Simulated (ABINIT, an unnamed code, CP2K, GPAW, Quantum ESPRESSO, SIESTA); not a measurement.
## Code comparison for Si (P1, 4 atoms in the cell)

Self-consistent single point, at a second geometry (lattice scaled by 0.98). First geometry:

```
Si
1.0
    3.83132     0.00000     0.00000
   -1.91566     3.31802     0.00000
    0.00000     0.00000     6.33262
Si
4
Direct
  0.32960   0.66628   0.06911
  0.66692   0.32876   0.93630
  0.65714   0.32969   0.56058
  0.34633   0.67527   0.43400
```

Shared settings, as the unnamed code writes them: kpoints.mp_grid.grid = 7 7 4; scf.occupations.method = fermi_dirac; scf.occupations.width = 0.01 eV. Potentials and cutoffs stand in the table.

```json
[
 {"code": "GPAW", "model": "LDA (Perdew-Wang 92), GPAW PAW datasets LDA (gpaw-data 1.0.1)", "ΔF from the first geometry (meV/atom)": "9.3", "pressure (GPa)": "4.48", "largest force (eV/Å)": "1.053", "cutoff": "600 eV"},
 {"code": "ABINIT", "model": "LDA (PW92), PAW (JTH v2.0 LDA PAW)", "ΔF from the first geometry (meV/atom)": "7.2", "pressure (GPa)": "4.16", "largest force (eV/Å)": "1.048", "cutoff": "544 eV"},
 {"code": "CP2K", "model": "LDA (Pade form), GPW, DZVP-MOLOPT-SR-GTH basis, GTH-PADE potentials (GTH_POTENTIALS)", "ΔF from the first geometry (meV/atom)": "2.6", "pressure (GPa)": "3.48", "largest force (eV/Å)": "1.074", "cutoff": "grid 400 Ry"},
 {"code": "unnamed code", "model": "LDA (PW92), default PAW files made with PBE", "ΔF from the first geometry (meV/atom)": "7.4", "pressure (GPa)": "4.14", "largest force (eV/Å)": "1.045", "cutoff": "default"},
 {"code": "Quantum ESPRESSO", "model": "LDA (PZ), GBRV 1.5 ultrasoft (LDA) pseudopotentials", "ΔF from the first geometry (meV/atom)": "6.8", "pressure (GPa)": "4.09", "largest force (eV/Å)": "1.048", "cutoff": "40 Ry"},
 {"code": "SIESTA", "model": "LDA PW92, numerical atomic orbitals DZP, PseudoDojo LDA standard norm-conserving potentials (rewritten from UPF to PSML)", "ΔF from the first geometry (meV/atom)": "14.1", "pressure (GPa)": "5.22", "largest force (eV/Å)": "1.112", "cutoff": "grid 350 Ry"}
]
```

Size of the force on each atom (eV/Å): Sizes of forces hide their directions.

| code | Si1 | Si2 | Si3 | Si4 |
|---|---|---|---|---|
| GPAW | 0.919 | 0.374 | 0.949 | 1.053 |
| ABINIT | 0.914 | 0.372 | 0.944 | 1.048 |
| CP2K | 0.924 | 0.382 | 0.971 | 1.074 |
| unnamed code | 0.913 | 0.372 | 0.941 | 1.045 |
| Quantum ESPRESSO | 0.914 | 0.373 | 0.943 | 1.048 |
| SIESTA | 0.955 | 0.388 | 1.001 | 1.112 |

The spread over the programs that give each value: ΔF from the first geometry within 11.5 meV/atom; pressure within 1.74 GPa; largest force within 0.067 eV/Å.

CP2K and SIESTA use small atom-centred bases, whose incompleteness enters pressures, forces and empty levels differently from a plane-wave cutoff. The unnamed code's pressure is given at a fixed set of plane waves, as the other plane-wave codes print theirs; with its correction for the finite basis it is 4.19 GPa. The same LDA comes in different parametrisations, which differ slightly. In the pressure, SIESTA (by 1.07) lies more than 1 GPa from the median of the plane-wave programs.

The starting cell comes from a database of computed structures (which also holds hypothetical and non-ambient phases and stackings), without a prior relaxation at this level. Its atoms were displaced at random from the sites of space group no. 194. For this run, on top of that: lattice scaled by 0.98.

Keys are those of the unnamed code.
